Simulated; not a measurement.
Here is the system:

```xyz
6
Lattice="0.0000 3.8188 3.8188 3.8188 0.0000 3.8188 3.8188 3.8188 0.0000" Properties=species:S:1:pos:R:3 pbc="T T T"
La     3.8188     3.8188     3.8188
La     5.7282     5.7282     5.7282
Ir     0.9547     0.9547     0.9547
Ir     0.9547     2.8641     2.8641
Ir     2.8641     2.8641     0.9547
Ir     2.8641     0.9547     2.8641
```

All values below come from PBEsol, DFPT electron-phonon coupling, linearised Boltzmann equation (plane waves, PAW, scalar-relativistic). How the cell was made: relaxed with this functional, without spin-orbit coupling.

Q: What phonon-limited resistivity does this give at 300 K?

A: 51 μΩ·cm.

A metal at this level (no band gap). Only scattering by harmonic phonons is included (no impurities, grain boundaries, electron-electron scattering or thermal expansion). Spin-orbit coupling is left out, which matters with elements this heavy. Halving the electron mesh (20x20x20) moves the resistivity by up to 6 % at 300 K. Smearing 0.20 eV; phonons on a 3x3x3 q mesh, which this run doesn't test.

Formula and space group known from diffraction (Crystallography Open Database), not checked to be the room-temperature form: LaIr2 (Fd-3m).
